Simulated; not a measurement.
Consider Pb in the fcc (Cu type) structure (space group Fm-3m, No. 225; a = 5.034 Å). Axes: x, y, z lie along the cube axes.

(Cell as relaxed with PBE.)

Levels (PAW, earlier PAW set): PBE (420 eV, no SOC); r2SCAN (500 eV, without spin-orbit coupling).

Each level relaxes its own structure.

| base | PBE | r2SCAN |
|---|---|---|
| volume per atom | 31.89 Å³ | 31.09 Å³ |
| lattice parameter a | 5.034 Å | 4.991 Å |
| band gap | zero | zero |

Modification: a free-standing slab of 6 layers (6 atoms, 1 a layer) is cut normal to [111], with 15 Å of vacuum and the in-plane cell held at bulk.

| quantity | PBE | r2SCAN |
|---|---|---|
| excess energy per area of both faces (slab less bulk energy over the cell's area: twice a surface energy) (uncertain by up to 0.09 J/m²) | 0.5 J/m² | [?] |
| shortest interatomic distance | 3.446 Å | [?] |
| band gap | zero | [?] |

### Question
Predict the r2SCAN column.

### Answer

- excess energy per area of both faces (slab less bulk energy over the cell's area: twice a surface energy) (uncertain by up to 0.09 J/m²), r2SCAN: 0.6 J/m²
- shortest interatomic distance, r2SCAN: 3.405 Å
- band gap, r2SCAN: zero

PBE's shortest interatomic distance lies 0.041 Å above r2SCAN's (1.2 %); the two agree on the band gap. Neither level is exact; r2SCAN is the comparison here, not a measurement.

Slab and bulk use different k-meshes, which limits the precision of the excess energy. Whether these cells are dynamically stable was not tested.
